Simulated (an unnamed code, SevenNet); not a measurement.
**C11b MoSi2, enthalpy of formation**

Reference value: -0.496 ± 0.02 eV/atom (measured, 298 K, copied from a table, unchecked, not corrected to a static lattice; as tabulated in Wang et al. (2021), doi:10.1038/s41598-021-94550-5).

| level (code) | value (eV/atom) |
|---|---|
| SevenNet-l3i5 (SevenNet) | … |
| LDA (unnamed code) | -0.589 |
| PBE (unnamed code) | -0.495 |
| PBEsol (unnamed code) | -0.604 |
| PBE-D3(BJ) (unnamed code) | … |
| r²SCAN (unnamed code) | -0.472 |
| HSE06 (unnamed code) | -0.554 |

Problem. What belongs in the gaps?

Solution. 
- SevenNet-l3i5 (SevenNet), value (eV/atom): -0.514
- PBE-D3(BJ) (unnamed code), value (eV/atom): -0.627

Differences against the reference: SevenNet-l3i5 -0.018 eV/atom, LDA -0.093 eV/atom, PBE +0.001 eV/atom, PBEsol -0.108 eV/atom, PBE-D3(BJ) -0.131 eV/atom, r²SCAN +0.024 eV/atom, HSE06 -0.058 eV/atom.

Nearest, and too close to rank with a margin of 0.050 eV/atom (twice that across the reference) picked here for doubts on the reference and the settings, and for temperature and zero-point motion: PBE (+0.001 eV/atom), SevenNet-l3i5 (-0.018 eV/atom), r²SCAN (+0.024 eV/atom), HSE06 (-0.058 eV/atom), LDA (-0.093 eV/atom). Farthest off: PBE-D3(BJ) (-0.131 eV/atom). Within 0.1 eV/atom: SevenNet-l3i5, LDA, PBE, r²SCAN, HSE06. The least costly first-principles kind among them: DFT without exact exchange (LDA, PBE, r²SCAN).

The measured value isn't corrected to a static lattice, so vibrations enter the comparison.  HSE06: hybrids on metals are sensitive to the k mesh and can open a false gap. Each level is taken at its own relaxed cell. Cutoffs differ between the levels. The unnamed code's density-functional and Hartree–Fock values are scalar-relativistic unless marked +SOC, with PAW data made under PBE.

Machine-learned potentials (SevenNet-l3i5) are trained on DFT data, which may include these solids.

Differences are worked out from the printed values.
